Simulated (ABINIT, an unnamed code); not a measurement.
An ABINIT input for a self-consistent single point of CaMoF6 (R-3, 8 atoms in the cell) (DFT, LDA (PW92)+U, plane waves, PAW (JTH v2.0 LDA PAW)):

```
# CaMoF6, JTH v2.0 LDA PAW
pp_dirpath "./"
pseudos "Ca.LDA_PW-JTH.xml, Mo.LDA_PW-JTH.xml, F.LDA_PW-JTH.xml"
acell 5.9176776289 5.9176776289 5.9176776289 Angstrom
rprim
         0.4736182078    0.2734435998    0.8372063013
        -0.4736182078    0.2734435998    0.8372063013
         0.0000000000   -0.5468871996    0.8372063013
natom 8
ntypat 3
znucl 20 42 9
typat 1 2 3 3 3 3 3 3
xcart
         0.0000000000    0.0000000000   14.0434533969
         0.0000000000    0.0000000000    0.0000000000
        -1.0193770153   -3.3165972643   11.5654111466
         1.0193770153    3.3165972643   16.5214956472
         3.3819459926    0.7754922408   11.5654111466
        -3.3819459926   -0.7754922408   16.5214956472
        -2.3625689773    2.5411050234   11.5654111466
         2.3625689773   -2.5411050234   16.5214956472
ecut 24 Ha
pawecutdg 48 Ha
pawxcdev 0
usepawu 1
lpawu -1 2 -1
upawu 0 2 0 eV
jpawu 0 0 0 eV
nsppol 2
spinat
      0 0 0
      0 0 2
      0 0 0
      0 0 0
      0 0 0
      0 0 0
      0 0 0
      0 0 0
occopt 3
tsmear 0.00036749
nband 43
kptopt 1
ngkpt 3 3 3
nshiftk 1
shiftk 0 0 0
nstep 80
tolvrs 1.0e-10
prtwf 0
prtden 0
enunit 2
```

Question: Translate this input to the unnamed code.

Answer: One input that does it (others would too):

Unnamed-code input:
```yaml
# CaMoF6
crystal:
  lattice:
    - [2.802720, 1.618151, 4.954317]
    - [-2.802720, 1.618151, 4.954317]
    - [0.000000, -3.236302, 4.954317]
  atoms:
    - { symbol: Ca, position: [0.500000, 0.500000, 0.500000] }
    - { symbol: Mo, position: [0.000000, 0.000000, 0.000000], spin: 2.0 }
    - { symbol: F, position: [0.134770, 0.327237, 0.773310] }
    - { symbol: F, position: [0.865230, 0.672763, 0.226690] }
    - { symbol: F, position: [0.773310, 0.134770, 0.327237] }
    - { symbol: F, position: [0.226690, 0.865230, 0.672763] }
    - { symbol: F, position: [0.327237, 0.773310, 0.134770] }
    - { symbol: F, position: [0.672763, 0.226690, 0.865230] }
kpoints:
  mp_grid:
    grid: [3, 3, 3]
hamiltonian:
  xc: lda
  pseudopotentials:
    paw: { folder: ./paw }
    kind: paw
  hubbard:
    sites:
      - { species: Mo, l: d, u_eff: 2.0 }
    projectors: ortho-atomic
magnetization:
  spin_polarized: true
scf:
  occupations:
    method: fermi_dirac
    width: 0.01
output:
  forces: true
  eigenvalues: true
  stress: true
```

Basis settings and potentials, where a program has them, do not carry over. This input uses DFT, LDA (PW92)+U, plane waves, PAW files made with PBE. LDA parametrisations can differ slightly between programs. The +U projectors differ too: ABINIT counts the Mo d occupations inside the PAW spheres, this input on orthogonalised atomic orbitals, so the same U of 2 eV does not act quite alike in the two.

The starting cell comes from a database of computed structures (which also holds hypothetical and non-ambient phases and stackings), without a prior relaxation at this level.
